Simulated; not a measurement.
**Short convergence ladders for a (001) slab of MoCl6 (cut from a parent of space group no. 162; 14 atoms in the cell)**

```xyz
14
Lattice="6.1550 0.0000 0.0000 -3.0775 5.3304 0.0000 0.0000 0.0000 22.2894" Properties=species:S:1:pos:R:3 pbc="T T T"
Mo     0.0000     0.0000     8.3202
Cl     0.9344     1.6183     7.0000
Cl     2.1431     3.7120     9.6405
Cl     4.2863     0.0000     7.0000
Cl     1.8687     0.0000     9.6405
Cl     4.0118     3.7120     7.0000
Cl    -0.9344     1.6183     9.6405
Mo     0.0000     0.0000    13.9692
Cl     0.9344     1.6183    12.6490
Cl     2.1431     3.7120    15.2894
Cl     4.2863     0.0000    12.6490
Cl     1.8687     0.0000    15.2894
Cl     4.0118     3.7120    12.6490
Cl    -0.9344     1.6183    15.2894
```

Base method: LDA (PW92), default PAW files made with PBE (plane waves).

Base settings: basis.ecutwfc = 30.9 Ry; kpoints.mp_grid.grid = 4 4 1; hamiltonian.xc = lda; hamiltonian.pseudopotentials = {kind: paw} (the program's default PAW files); scf.occupations.method = fermi_dirac; scf.occupations.width = 0.0037 Ry.

The count of work is k-points × plane waves × bands × iterations; it is no time. Core times come from one kind of shared machine, to one figure; runs under 30 s give none.

**The vacuum**

The mesh stays at the base's, so the ladder's end is converged at best in this setting alone.

Only quantities that move along the ladder and can be compared are tabulated.

```csv
vacuum between outermost atoms (Å),free energy less the last step's (meV/atom),largest difference of a force vector from the last step's (eV/Å),gap on the mesh (eV),count of work / last
3.0,-16.67,0.103,0.986,0.30
4.0,-2.54,0.031,1.071,0.32
5.0,0.05,0.006,1.111,0.31
6.0,0.13,0.002,1.125,0.33
7.0,0.05,0.001,1.129,0.36
8.0,0.02,0.000,1.130,0.38
10.0,0.01,0.001,1.130,0.42
12.0,0.01,0.000,1.130,0.47
14.0,0.01,0.001,1.130,0.52
17.0,0.01,0.001,1.130,0.59
20.0,0.01,0.000,1.130,0.74
25.0,-0.02,0.001,1.130,0.77
30.0,0.00,0.000,1.130,1.0
```

Smallest vacuum between outermost atoms (Å) that holds the gap on the mesh within 0.01 eV of the last step, with all finer ones: 6.0, at 0.33 of the last step's count of work; the step before is off by 0.020 eV.

Smallest vacuum between outermost atoms (Å) that holds the forces within 0.02 eV/Å of the last step, with all finer ones: 5.0, at 0.31 of the last step's count of work; the step before is off by 0.031 eV/Å.

Smallest vacuum between outermost atoms (Å) that holds the free energy within 2 meV/atom of the last step, with all finer ones: 5.0, at 0.31 of the last step's count of work; the step before is off by 2.5 meV/atom.

**The plane-wave cutoff**

The mesh stays at the base's, so the ladder's end is converged at best in this setting alone.

Only quantities that move along the ladder and can be compared are tabulated.

| basis.ecutwfc | free energy less the last step's (meV/atom) | largest difference of a force vector from the last step's (eV/Å) | count of work / last |
|---|---|---|---|
| 15.4 Ry | 661.03 | 0.203 | 0.14 |
| 18.4 Ry | 161.94 | 0.028 | 0.18 |
| 21.7 Ry | 26.74 | 0.015 | 0.21 |
| 26.1 Ry | 1.81 | 0.001 | 0.28 |
| 30.9 Ry | 0.42 | 0.000 | 0.35 |
| 37.1 Ry | 0.22 | 0.000 | 0.47 |
| 46.3 Ry | 0.02 | 0.000 | 0.73 |
| 61.7 Ry | 0.00 | 0.000 | 1.0 |

Coarsest basis.ecutwfc that holds the free energy within 0.5 meV/atom of the last step, with all finer ones: 30.9 Ry, at 0.35 of the last step's count of work; the step before is off by 1.8 meV/atom.

Coarsest basis.ecutwfc that holds the forces within 0.02 eV/Å of the last step, with all finer ones: 21.7 Ry, at 0.21 of the last step's count of work; the step before is off by 0.028 eV/Å.

**The depth of the relaxed slab**

On a (001) slab of MoCl6 (cut from a parent of space group no. 162; 7 atoms in the cell), and deeper slabs.

In this ladder: relax = atoms; relax.f_tol = 0.02 eV/Å.

Surface energy = (E_slab − N e_bulk)/2A, with e_bulk from the bulk crystal on its finest mesh (193 k-points); errors per atom of slab and bulk, whose meshes differ, grow with N.

The mesh stays at the base's, so the ladder's end is converged at best in this setting alone.

Only quantities that move along the ladder and can be compared are tabulated.

```csv
atoms,surface energy (J/m²),gap on the mesh (eV),relaxation steps,core time / last (rough)
7,0.084,1.193,3,–
21,0.023,1.043,5,0.2
28,-0.007,0.995,7,0.5
35,-0.037,0.927,8,1
```

State of the surface energy at the end of the ladder: still drifting one way, by 0.060 J/m² over the last two steps, so the last step is no safe reference. A steady fall with each added layer, down to negative values, is the mark of a bulk energy that does not match the slabs; it does not mean that the crystal gains energy by being cleaved, and none of these values should be taken as its surface energy.

Smallest size that holds the gap on the mesh within 0.1 eV: not settled: the last two steps still differ by 0.068 eV, over half the tolerance, so the ladder does not show it.

On the base run: the starting cell comes from a database of computed structures (which also holds hypothetical and non-ambient phases and stackings), without a prior relaxation at this level. The slab is cut from that crystal, and its faces are unrelaxed. Its lattice was rescaled by up to half a per cent. Spin polarisation is off, though cut faces can carry moments; a gap of a slab can lie between surface states. Another mesh or the band path of this cell gives a smaller gap, so this value is not converged in the mesh.

Left out of this page: 1 run of the series outside the window shown, repeating another row's setting, or not comparable.

Keys are those of the program.
